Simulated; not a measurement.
Worked sum: reaction energy

We look at the reaction energy. Reaction: Be (hcp) + 6 Zr (hcp) + 6 Cl2 (gas) → Zr6BeCl12 (R-3). Negative: the products are lower in energy.

Zr6BeCl12 (R-3), 19 atoms in the cell, a perfect crystal; this is a structure built by hand that this text hasn't matched to a measured one. Conventional cell: a = 13.364 Å, b = 13.364 Å, c = 9.236 Å, α = 90.00°, β = 90.00°, γ = 120.00°.

The program with PAW potentials; structures come from PBE relaxations, nuclei static, no net charge. The program runs with its default PAW set. Other levels take these structures. The lattices are those relaxed with PBE, so at other levels the solids can be strained, which adds to the spread. A dispersion term (D3(BJ), or D4 for r2SCAN) was computed beside these levels and is taken off wherever the name lacks it.

Total energies of the cells in eV, at zero smearing width. They compare only within one column; the weights balance every element.

| cell | atoms | weight | r2SCAN | r2SCAN+D4 |
|---|---|---|---|---|
| Zr6BeCl12 (R-3) | 19 | +2 | -38301.79404 | -38303.12641 |
| Be (hcp) | 2 | −1 | -186.67522 | -186.76431 |
| Zr (hcp) | 2 | −6 | -8390.04325 | -8390.17239 |
| Cl2 (gas) | 2 | −12 | -2167.03331 | -2167.03969 |

r2SCAN: 2 × (-38301.79404) − (-186.67522) − 6 × (-8390.04325) − 12 × (-2167.03331) = -72.254 eV; dividing by 2 gives -36.13 eV.

r2SCAN+D4: 2 × (-38303.12641) − (-186.76431) − 6 × (-8390.17239) − 12 × (-2167.03969) = -73.978 eV; dividing by 2 gives -36.99 eV.

What follows from the r2SCAN value: Per mole of the reaction as written, -36.127 eV × 96.485 = -3485.7 kJ.
